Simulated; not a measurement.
Starting structure for Sn on the 1x1 (110) surface of bcc V, one in a 3x3 cell, started at the site 'hollow V-V-V'.

```
CELL_PARAMETERS angstrom
      7.78690     0.00000     0.00000
     -2.59563     7.34156     0.00000
      0.00000     0.00000    25.50000
ATOMIC_POSITIONS crystal
  V  0.16667 0.16667 0.38024
  V  0.16667 0.50000 0.38024
  V  0.16667 0.83333 0.38024
  V  0.50000 0.16667 0.38024
  V  0.50000 0.50000 0.38024
  V  0.50000 0.83333 0.38024
  V  0.83333 0.16667 0.38024
  V  0.83333 0.50000 0.38024
  V  0.83333 0.83333 0.38024
  V  0.00000 0.00000 0.45817
  V  0.00000 0.33333 0.45817
  V  0.00000 0.66667 0.45817
  V  0.33333 0.00000 0.45817
  V  0.33333 0.33333 0.45817
  V  0.33333 0.66667 0.45817
  V  0.66667 0.00000 0.45817
  V  0.66667 0.33333 0.45817
  V  0.66667 0.66667 0.45817
  V  0.16667 0.16667 0.54183
  V  0.16667 0.50000 0.54183
  V  0.16667 0.83333 0.54183
  V  0.50000 0.16667 0.54183
  V  0.50000 0.50000 0.54183
  V  0.50000 0.83333 0.54183
  V  0.83333 0.16667 0.54183
  V  0.83333 0.50000 0.54183
  V  0.83333 0.83333 0.54183
  V  0.00000 0.00000 0.61976
  V  0.00000 0.33333 0.61976
  V  0.00000 0.66667 0.61976
  V  0.33333 0.00000 0.61976
  V  0.33333 0.33333 0.61976
  V  0.33333 0.66667 0.61976
  V  0.66667 0.00000 0.61976
  V  0.66667 0.33333 0.61976
  V  0.66667 0.66667 0.61976
  Sn 0.12500 0.20833 0.71937
```

Computed with PBE (plane waves to 420 eV, PAW).

Model: 37-atom slab, 6.1 Å thick at the start under the adsorbate (thin: gaps and levels are the slab's own), 4x4x1 mesh, Fermi-Dirac 0.1 eV, dipole correction, 18 atoms held, the rest relaxed; held to the start's symmetry, so lower structures may exist; no spin, no spin-orbit, no U, no dispersion correction. Held atoms (counted from 1): 1, 2, 3, 4, 5, 6, 7, 8, 9, 10, 11, 12, 13, 14, 15, 16, 17, 18.

Task: Which atoms move most when this structure relaxes, how far, and what energy is gained?

Result: the energy falls by 0.19 eV. At the end it is bonded to 4 V. In PBE it is, or lies within 0.03 eV of, the lowest of the starts that converged. Moves over a fifth of the largest (Å, atoms counted from 1):

```csv
atom,Δx,Δy,Δz
Sn37,0.43,-0.31,-0.26
```

Path of the relaxation:

```tsv
step	E − E_final (eV)	largest force component (eV/Å)
1	0.185	1.077
2	0.037	0.185
3	0.020	0.091
4	0.009	0.125
5	0.002	0.048
6	0.000	0.010
7	0.000	0.006
```
